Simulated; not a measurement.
Base system: BeTe in the zinc blende structure (space group F-43m, No. 216; a = 5.664 Å). Axes: x, y, z lie along the cube axes.

Method: plane-wave PAW DFT at the PBE level (unnamed code 420 eV), without spin-orbit coupling.

Before the change:

- Smallest direct gap = 3.64 eV
- Shortest interatomic distance = 2.452 Å
- Valley order = X along ⟨100⟩ 2.03 eV; L along ⟨111⟩ 3.04 eV

Modification: strain tensor (xx, yy, zz, yz, xz, xy) = (+0.04, +0.55, −1.71, +0.38, −0.39, +0.12) %; the atoms relax in the strained cell.

Question: How does this affect the smallest direct gap, shortest interatomic distance, valley order and energy relative to the base?

Answer: The smallest direct gap decreases by 0.16 eV to 3.48 eV; the shortest interatomic distance decreases by 0.016 Å, from 2.452 Å to 2.436 Å; the valley order (the lowest conduction-band minima on the path, energy above the VBM, named in the base's zone) changes from X along ⟨100⟩ 2.03 eV; L along ⟨111⟩ 3.04 eV to X along [001] 1.83 eV; X along [100] 1.94 eV; X along [010] 1.97 eV; L along [1-11] 2.90 eV; the energy grows by 2.2 meV/atom.

With Te present, leaving out spin-orbit coupling can change the band edges. Semilocal Kohn–Sham gaps tend to fall short of experiment. Whether these cells are dynamically stable was not tested.
